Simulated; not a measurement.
A periodic model of amorphous Si42N56 on wurtzite GaN (1-100): Atoms 1 to 96 are the crystal's; the lateral cell is the crystal's, and c was relaxed.

```yaml
crystal:
  lattice:
    - [9.65543, 0.00000, 0.00000]
    - [0.00000, 10.48619, 0.00000]
    - [0.00000, 0.00000, 22.15677]
  atoms:
    - { symbol: Ga, position: [0.98931, 0.24377, 0.01819] }
    - { symbol: Ga, position: [0.99762, 0.74741, 0.00536] }
    - { symbol: Ga, position: [0.32309, 0.24200, 0.00553] }
    - { symbol: Ga, position: [0.32991, 0.73106, 0.00820] }
    - { symbol: Ga, position: [0.66096, 0.24809, 0.01675] }
    - { symbol: Ga, position: [0.66196, 0.74588, 0.00453] }
    - { symbol: Ga, position: [0.15949, 0.98702, 0.05106] }
    - { symbol: Ga, position: [0.16325, 0.49313, 0.04555] }
    - { symbol: Ga, position: [0.49058, 0.98784, 0.05494] }
    - { symbol: Ga, position: [0.48893, 0.49337, 0.04834] }
    - { symbol: Ga, position: [0.83217, 0.98754, 0.05608] }
    - { symbol: Ga, position: [0.83162, 0.49689, 0.04557] }
    - { symbol: Ga, position: [0.16310, 0.24423, 0.13540] }
    - { symbol: Ga, position: [0.16210, 0.74092, 0.13426] }
    - { symbol: Ga, position: [0.49209, 0.24458, 0.13519] }
    - { symbol: Ga, position: [0.49702, 0.74090, 0.13402] }
    - { symbol: Ga, position: [0.82964, 0.24468, 0.13996] }
    - { symbol: Ga, position: [0.82878, 0.74210, 0.13515] }
    - { symbol: Ga, position: [0.99707, 0.99315, 0.17816] }
    - { symbol: Ga, position: [0.99626, 0.49456, 0.17608] }
    - { symbol: Ga, position: [0.32632, 0.99235, 0.17732] }
    - { symbol: Ga, position: [0.32913, 0.49597, 0.17432] }
    - { symbol: Ga, position: [0.66093, 0.99315, 0.17708] }
    - { symbol: Ga, position: [0.66402, 0.49360, 0.17564] }
    - { symbol: Ga, position: [0.00151, 0.24687, 0.26240] }
    - { symbol: Ga, position: [0.99711, 0.74633, 0.26193] }
    - { symbol: Ga, position: [0.32896, 0.24691, 0.26004] }
    - { symbol: Ga, position: [0.33193, 0.74714, 0.26150] }
    - { symbol: Ga, position: [0.66282, 0.24595, 0.26107] }
    - { symbol: Ga, position: [0.66266, 0.74438, 0.26146] }
    - { symbol: Ga, position: [0.16155, 0.99965, 0.30228] }
    - { symbol: Ga, position: [0.16836, 0.49718, 0.30115] }
    - { symbol: Ga, position: [0.49559, 0.99477, 0.30097] }
    - { symbol: Ga, position: [0.49653, 0.49908, 0.30163] }
    - { symbol: Ga, position: [0.82654, 0.99386, 0.30166] }
    - { symbol: Ga, position: [0.83268, 0.49549, 0.30214] }
    - { symbol: Ga, position: [0.17164, 0.25671, 0.39280] }
    - { symbol: Ga, position: [0.16748, 0.75207, 0.38633] }
    - { symbol: Ga, position: [0.49032, 0.24841, 0.38296] }
    - { symbol: Ga, position: [0.50291, 0.74991, 0.39407] }
    - { symbol: Ga, position: [0.84277, 0.24185, 0.38370] }
    - { symbol: Ga, position: [0.82863, 0.74783, 0.38966] }
    - { symbol: Ga, position: [0.99096, 0.00344, 0.42479] }
    - { symbol: Ga, position: [0.01118, 0.50380, 0.42453] }
    - { symbol: Ga, position: [0.32617, 0.00163, 0.42129] }
    - { symbol: Ga, position: [0.32798, 0.51908, 0.43263] }
    - { symbol: Ga, position: [0.65684, 0.99445, 0.42947] }
    - { symbol: Ga, position: [0.66491, 0.48510, 0.42025] }
    - { symbol: N, position: [0.99458, 0.05434, 0.01028] }
    - { symbol: N, position: [0.99933, 0.55413, 0.99669] }
    - { symbol: N, position: [0.32130, 0.04513, 0.00491] }
    - { symbol: N, position: [0.32779, 0.55417, 0.01289] }
    - { symbol: N, position: [0.66167, 0.05430, 0.01963] }
    - { symbol: N, position: [0.65531, 0.55633, 0.00262] }
    - { symbol: N, position: [0.16167, 0.30238, 0.05234] }
    - { symbol: N, position: [0.16199, 0.80210, 0.05066] }
    - { symbol: N, position: [0.48705, 0.30202, 0.05089] }
    - { symbol: N, position: [0.49737, 0.80330, 0.05085] }
    - { symbol: N, position: [0.82685, 0.30876, 0.05893] }
    - { symbol: N, position: [0.82832, 0.80066, 0.05157] }
    - { symbol: N, position: [0.16178, 0.05461, 0.13443] }
    - { symbol: N, position: [0.15947, 0.55398, 0.13371] }
    - { symbol: N, position: [0.49177, 0.05583, 0.13633] }
    - { symbol: N, position: [0.49919, 0.55357, 0.13441] }
    - { symbol: N, position: [0.83040, 0.05543, 0.13778] }
    - { symbol: N, position: [0.83027, 0.55495, 0.13232] }
    - { symbol: N, position: [0.99903, 0.30622, 0.17919] }
    - { symbol: N, position: [0.99569, 0.80533, 0.17779] }
    - { symbol: N, position: [0.32788, 0.30742, 0.17713] }
    - { symbol: N, position: [0.33049, 0.80468, 0.17698] }
    - { symbol: N, position: [0.65923, 0.30550, 0.17785] }
    - { symbol: N, position: [0.66178, 0.80526, 0.17774] }
    - { symbol: N, position: [0.99471, 0.05802, 0.26158] }
    - { symbol: N, position: [0.99814, 0.55813, 0.26133] }
    - { symbol: N, position: [0.32849, 0.05812, 0.26049] }
    - { symbol: N, position: [0.33284, 0.55961, 0.25920] }
    - { symbol: N, position: [0.66120, 0.05754, 0.26015] }
    - { symbol: N, position: [0.66558, 0.55637, 0.26089] }
    - { symbol: N, position: [0.16907, 0.30975, 0.30567] }
    - { symbol: N, position: [0.16557, 0.81195, 0.30240] }
    - { symbol: N, position: [0.49447, 0.31087, 0.30139] }
    - { symbol: N, position: [0.49997, 0.80697, 0.30736] }
    - { symbol: N, position: [0.83204, 0.30809, 0.30093] }
    - { symbol: N, position: [0.82667, 0.80590, 0.30459] }
    - { symbol: N, position: [0.15938, 0.06810, 0.38560] }
    - { symbol: N, position: [0.17310, 0.56764, 0.38296] }
    - { symbol: N, position: [0.49434, 0.05950, 0.38355] }
    - { symbol: N, position: [0.50198, 0.56354, 0.38855] }
    - { symbol: N, position: [0.82132, 0.05543, 0.38488] }
    - { symbol: N, position: [0.83144, 0.56005, 0.38900] }
    - { symbol: N, position: [0.00058, 0.31702, 0.42452] }
    - { symbol: N, position: [0.99792, 0.81403, 0.42171] }
    - { symbol: N, position: [0.34734, 0.32514, 0.43652] }
    - { symbol: N, position: [0.33292, 0.81081, 0.43097] }
    - { symbol: N, position: [0.66611, 0.30018, 0.41686] }
    - { symbol: N, position: [0.67074, 0.80708, 0.44770] }
    - { symbol: Si, position: [0.39759, 0.36317, 0.51497] }
    - { symbol: Si, position: [0.81625, 0.24875, 0.90319] }
    - { symbol: Si, position: [0.42117, 0.09902, 0.54303] }
    - { symbol: Si, position: [0.12071, 0.97476, 0.68859] }
    - { symbol: Si, position: [0.58311, 0.34233, 0.69994] }
    - { symbol: Si, position: [0.99946, 0.81588, 0.50329] }
    - { symbol: Si, position: [0.43819, 0.63090, 0.56849] }
    - { symbol: Si, position: [0.56022, 0.85158, 0.74788] }
    - { symbol: Si, position: [0.48748, 0.06106, 0.84087] }
    - { symbol: Si, position: [0.36311, 0.78126, 0.85462] }
    - { symbol: Si, position: [0.81415, 0.10813, 0.68061] }
    - { symbol: Si, position: [0.92248, 0.11160, 0.54895] }
    - { symbol: Si, position: [0.97018, 0.01120, 0.93224] }
    - { symbol: Si, position: [0.11944, 0.27678, 0.89412] }
    - { symbol: Si, position: [0.76214, 0.82518, 0.66180] }
    - { symbol: Si, position: [0.56027, 0.58681, 0.68579] }
    - { symbol: Si, position: [0.35773, 0.79909, 0.64569] }
    - { symbol: Si, position: [0.07265, 0.69502, 0.68185] }
    - { symbol: Si, position: [0.19713, 0.22258, 0.60579] }
    - { symbol: Si, position: [0.66541, 0.83556, 0.85101] }
    - { symbol: Si, position: [0.83160, 0.31303, 0.76327] }
    - { symbol: Si, position: [0.98584, 0.50614, 0.91135] }
    - { symbol: Si, position: [0.67388, 0.46183, 0.56941] }
    - { symbol: Si, position: [0.41231, 0.07464, 0.67249] }
    - { symbol: Si, position: [0.96811, 0.33699, 0.51218] }
    - { symbol: Si, position: [0.16174, 0.04049, 0.81851] }
    - { symbol: Si, position: [0.35717, 0.97649, 0.93337] }
    - { symbol: Si, position: [0.67435, 0.24045, 0.49095] }
    - { symbol: Si, position: [0.65909, 0.01608, 0.57751] }
    - { symbol: Si, position: [0.08813, 0.23183, 0.71621] }
    - { symbol: Si, position: [0.71177, 0.74544, 0.52669] }
    - { symbol: Si, position: [0.40891, 0.34725, 0.87258] }
    - { symbol: Si, position: [0.90199, 0.87948, 0.75730] }
    - { symbol: Si, position: [0.15686, 0.55251, 0.81621] }
    - { symbol: Si, position: [0.91644, 0.72904, 0.87928] }
    - { symbol: Si, position: [0.66914, 0.49061, 0.92687] }
    - { symbol: Si, position: [0.45822, 0.54624, 0.81127] }
    - { symbol: Si, position: [0.07556, 0.46181, 0.68565] }
    - { symbol: Si, position: [0.96711, 0.56444, 0.55699] }
    - { symbol: Si, position: [0.35319, 0.26554, 0.77016] }
    - { symbol: Si, position: [0.66742, 0.00752, 0.94432] }
    - { symbol: Si, position: [0.29217, 0.84107, 0.51186] }
    - { symbol: N, position: [0.53181, 0.74089, 0.81703] }
    - { symbol: N, position: [0.70686, 0.85818, 0.58631] }
    - { symbol: N, position: [0.96984, 0.84670, 0.93140] }
    - { symbol: N, position: [0.94979, 0.97473, 0.50987] }
    - { symbol: N, position: [0.61426, 0.45443, 0.64249] }
    - { symbol: N, position: [0.59885, 0.08649, 0.50561] }
    - { symbol: N, position: [0.40611, 0.79436, 0.56733] }
    - { symbol: N, position: [0.23899, 0.07790, 0.64917] }
    - { symbol: N, position: [0.06644, 0.48072, 0.50603] }
    - { symbol: N, position: [0.60287, 0.96389, 0.80637] }
    - { symbol: N, position: [0.99292, 0.10604, 0.68812] }
    - { symbol: N, position: [0.84108, 0.21518, 0.50053] }
    - { symbol: N, position: [0.43310, 0.91377, 0.70065] }
    - { symbol: N, position: [0.84394, 0.44073, 0.55600] }
    - { symbol: N, position: [0.57869, 0.35400, 0.52621] }
    - { symbol: N, position: [0.44551, 0.22893, 0.70426] }
    - { symbol: N, position: [0.97769, 0.35888, 0.73037] }
    - { symbol: N, position: [0.03391, 0.57371, 0.63030] }
    - { symbol: N, position: [0.41090, 0.63714, 0.64917] }
    - { symbol: N, position: [0.55710, 0.48653, 0.74814] }
    - { symbol: N, position: [0.08831, 0.10002, 0.88441] }
    - { symbol: N, position: [0.80795, 0.27681, 0.83082] }
    - { symbol: N, position: [0.97108, 0.30951, 0.93809] }
    - { symbol: N, position: [0.08600, 0.41960, 0.85649] }
    - { symbol: N, position: [0.32903, 0.41294, 0.80458] }
    - { symbol: N, position: [0.07044, 0.94087, 0.76886] }
    - { symbol: N, position: [0.50982, 0.05578, 0.91717] }
    - { symbol: N, position: [0.14809, 0.76657, 0.52884] }
    - { symbol: N, position: [0.81077, 0.08259, 0.91521] }
    - { symbol: N, position: [0.18355, 0.82279, 0.66516] }
    - { symbol: N, position: [0.61522, 0.61436, 0.54742] }
    - { symbol: N, position: [0.19977, 0.17516, 0.77271] }
    - { symbol: N, position: [0.35843, 0.52148, 0.52134] }
    - { symbol: N, position: [0.34464, 0.81377, 0.93073] }
    - { symbol: N, position: [0.72987, 0.24531, 0.70893] }
    - { symbol: N, position: [0.30970, 0.00560, 0.50676] }
    - { symbol: N, position: [0.92528, 0.78640, 0.69182] }
    - { symbol: N, position: [0.34142, 0.24371, 0.56051] }
    - { symbol: N, position: [0.30873, 0.64403, 0.82147] }
    - { symbol: N, position: [0.28797, 0.29187, 0.92372] }
    - { symbol: N, position: [0.79600, 0.09869, 0.60447] }
    - { symbol: N, position: [0.17769, 0.33024, 0.66481] }
    - { symbol: N, position: [0.50678, 0.06091, 0.60843] }
    - { symbol: N, position: [0.88251, 0.70072, 0.52784] }
    - { symbol: N, position: [0.76413, 0.96005, 0.71103] }
    - { symbol: N, position: [0.11474, 0.58093, 0.73749] }
    - { symbol: N, position: [0.83055, 0.81033, 0.82104] }
    - { symbol: N, position: [0.64317, 0.73370, 0.70157] }
    - { symbol: N, position: [0.46352, 0.21666, 0.82679] }
    - { symbol: N, position: [0.05367, 0.22009, 0.56029] }
    - { symbol: N, position: [0.32200, 0.96810, 0.84439] }
    - { symbol: N, position: [0.67001, 0.84465, 0.92840] }
    - { symbol: N, position: [0.05882, 0.64204, 0.86883] }
    - { symbol: N, position: [0.51959, 0.48158, 0.88068] }
    - { symbol: N, position: [0.81638, 0.57668, 0.89996] }
    - { symbol: N, position: [0.68774, 0.32740, 0.94074] }
```

The numbers are results of PBE, scalar-relativistic without spin-orbit coupling (plane waves to 420 eV, PAW), not measurements.

The film was packed at random, melted and quenched on the CHGNet potential while the crystal's atoms were held, annealed with the faces free, and all was then relaxed with DFT. N atoms were pushed apart under 1.9 Å during the dynamics, to hinder bonds among them. The hot cell started wider than the set density and was brought back towards it in steps. It is the lowest in DFT energy of 8 quenches. It is a model cell: composition and starting density were chosen by hand. No dispersion term was used.

Cut-offs for bonds: Ga-Ga 2.68 Å, Ga-N 2.24 Å, Ga-Si 2.56 Å, N-N 1.70 Å, N-Si 2.28 Å, Si-Si 2.60 Å. Two cations that share two anions don't count as bonded, nor two that share one unless they lie closer than Ga-Ga 2.61 Å, Ga-Si 2.49 Å, Si-Si 2.38 Å.

Task: Which bonds join crystal and film, and how many per nm² of interface (two interfaces a cell)?

Result: Ga-N: 11 (5.4 per nm²), N-Si: 11 (5.4 per nm²).

Task: Give the coordination and bond lengths of the film's atoms.

Result: 
```
Property                                                         Result
---------------------------------  ------------------------------------
Mean coordination of N             3.05 (2 with 2, 49 with 3, 5 with 4)
Mean coordination of Si by anions  4.07 (1 with 3, 37 with 4, 4 with 5)
Mean N-Si bond                                 1.770 Å (spread 0.085 Å)
Bond angle at N                               mean 115.9°, spread 17.3°
Bond angle at Si                              mean 109.0°, spread 15.0°
```
